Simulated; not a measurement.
Structures of equal composition on the (111)B surface of zinc-blende InP (P plane on top): 2x2 Mg adatom at H3; 2x2 Mg adatom at T4. The slabs share one bottom face, and each structure is named by its start. These are constructed structures in small cells; real faces may alloy, dewet or reconstruct in larger ones, and not all known structures of the face are among them. Slabs of about 15 Å, Fermi-Dirac smearing of 0.025 eV. Bottom of the slabs: H caps on 3 of the 4 sites in each 2x2 cell. Relaxed from the named starts with such symmetry as they have, on meshes of like density; energies extrapolated to zero smearing; spin only where a row says so; no spin-orbit coupling, no U. Brackets mark spin-polarised runs, whose order is one that fits the cell.

Method: r2SCAN, at the PBE geometry (plane waves to 500 eV, PAW).

### Question
Put the candidates in order of energy per 1x1 cell, lowest first, for r2SCAN, at the PBE geometry.

### Answer
2x2 Mg adatom at H3 (0.000 eV [spin, 1.0 μB a 2x2 cell], gap 0.54 eV on the mesh), 2x2 Mg adatom at T4 (0.118 eV [spin, 1.0 μB a 2x2 cell], gap 0.39 eV on the mesh)
